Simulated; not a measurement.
# C, response to strain

Base system: C in the diamond structure (space group Fd-3m, No. 227; a = 3.5716 Å). Axes: x, y, z lie along the cube axes.

Strains are applied to the cell and any free atomic positions relax; under biaxial strain the out-of-plane vector relaxes too; under stress the whole cell relaxes.

The values are results of PBE/PAW, no spin-orbit coupling, earlier PAW set, not measurements.

Notes on the quantities. energy relative to the base: free energy F; pressure: mean of the normal stresses, compression positive.

| change | band gap | energy relative to the base | volume per atom | smallest direct gap | pressure |
|---|---|---|---|---|---|
| base | 4.13 eV | 0 meV/atom | 5.70 Å³ | 5.58 eV | 0.00 GPa |
| biaxial strain −3.00 %, plane normal [110], relaxed out of plane | 3.66 eV | +41 meV/atom | 5.38 Å³ | 5.18 eV | 27.32 GPa |
| biaxial strain +1.45 %, plane normal [110], relaxed out of plane | 3.96 eV | +8.8 meV/atom | 5.85 Å³ | 5.19 eV | -11.01 GPa |
| biaxial strain +2.46 %, plane normal [110], relaxed out of plane | 3.85 eV | +25 meV/atom | 5.96 Å³ | … | … |
| biaxial strain −0.55 %, plane normal [111], relaxed out of plane | 4.15 eV | +1.3 meV/atom | 5.64 Å³ | 5.49 eV | 4.63 GPa |
| isotropic strain −5.36 % | 4.51 eV | +0.230 eV/atom | 4.83 Å³ | 6.04 eV | 96.70 GPa |
| isotropic strain −1.70 % | 4.25 eV | +21 meV/atom | 5.41 Å³ | 5.72 eV | 24.48 GPa |
| isotropic strain +3.17 % | 3.93 eV | +64 meV/atom | 6.25 Å³ | … | -33.99 GPa |
| tensor shear ε_yz = −3.57 % | 3.28 eV | +51 meV/atom | 5.69 Å³ | 4.47 eV | 2.43 GPa |
| uniaxial stress, 3 GPa tension along z | … | +0.2 meV/atom | 5.71 Å³ | 5.54 eV | – |

Question: Complete the table.

Answer: 
- biaxial strain +2.46 %, plane normal [110], relaxed out of plane, smallest direct gap: 4.93 eV
- biaxial strain +2.46 %, plane normal [110], relaxed out of plane, pressure: -17.90 GPa
- isotropic strain +3.17 %, smallest direct gap: 5.33 eV
- uniaxial stress, 3 GPa tension along z, band gap: 4.08 eV

A biaxial case was relaxed in a doubled cell and then solved in the primitive one. Stability under load was not tested beyond the relaxation.
